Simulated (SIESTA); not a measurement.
**A short convergence ladder for Cr (Im-3m, 2 atoms in the cell)**

```
CELL_PARAMETERS angstrom
      2.87136     0.00000     0.00000
      0.00000     2.87136     0.00000
      0.00000     0.00000     2.87136
ATOMIC_POSITIONS crystal
  Cr 0.00000 0.00000 0.00000
  Cr 0.50000 0.50000 0.50000
```
Moments meant for the start (each program seeds them in its own way; μB, in the order of the atoms Cr Cr): 1.5 -1.5.

Base method: GGA PBE, numerical atomic orbitals DZP, PseudoDojo PBE standard norm-conserving potentials (rewritten from UPF to PSML) in SIESTA.

Base settings: XC.functional = GGA; XC.authors = PBE; potentials = PseudoDojo PBE standard; PAO.BasisSize = DZP; PAO.EnergyShift = 0.01 Ry; MeshCutoff = 350 Ry; kgrid.MonkhorstPack = 5 5 5; OccupationFunction = FD; ElectronicTemperature = 1160.45 K; Spin = polarized.

Core times come from one kind of shared machine, to one figure; runs under 30 s give none.

**The size of a vacancy's supercell**

On Cr (Im-3m, 4 atoms in the cell), and larger cells.

Steps: 2 x 1 x 1 supercell, one Cr atom taken out, nothing relaxed; 2 x 2 x 1 supercell, one Cr atom taken out, nothing relaxed; and so on, with the mesh thinned in proportion.

Only quantities that move along the ladder and can be compared are tabulated.

| atoms | unrelaxed vacancy energy (eV) | core time / last (rough) |
|---|---|---|
| 4 | 3.224 | 0.1 |
| 8 | 2.790 | 0.4 |
| 16 | 3.056 | 1 |

Smallest size that holds the unrelaxed vacancy energy within 0.1 eV: not settled: the last two steps still differ by 0.27 eV, over half the tolerance, so the ladder does not show it.

On the base run: the starting cell has typed, rounded lattice constants, without a prior relaxation at this level. Its lattice was rescaled by up to half a per cent. The magnetic order is the one reached from the typed start; others were not searched systematically. Values carry the incompleteness of an atom-centred basis. Without a gap this mesh is coarse (it stands for a supercell whose shortest vector is 14 Å).
